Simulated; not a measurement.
Given:

```yaml
crystal:
  lattice:
    - [4.38969, 0.00000, 0.00000]
    - [0.00000, 4.38969, 0.00000]
    - [2.19484, -2.19484, 4.66561]
  atoms:
    - { symbol: Sc, position: [0.75000, 0.75000, 0.50000] }
    - { symbol: Sc, position: [0.00000, 0.00000, 0.00000] }
```

No spin polarisation.

All numbers come from PBEsol (PAW, no spin-orbit coupling). Γ-centred 16×16×16 mesh, Fermi–Dirac width 0.1 eV.

### Question
Predict the in-plane stress, band gap and space group.

### Answer
The mean in-plane stress (compression positive) is -7.8 GPa and the band gap comes out as zero. The space group is I4_1/amd (No. 141).

The cells carry an imposed strain or load. Stability against distortions was not tested. All final runs are without spin polarisation. Under biaxial strain −1.35 %, plane normal [001], relaxed out of plane the cell ends below the base's energy or with stress of the wrong sign: the atoms slid into a distortion or the cell is elastically unstable, so the base is not a stable minimum at this level. The cell was made from Sc in the diamond structure (space group Fd-3m, No. 227; a hypothetical phase, not in the database extracts checked) by this change: biaxial strain −1.35 %, plane normal [001], relaxed out of plane. Sc has a high density of states at the Fermi level and may be magnetic at this level.
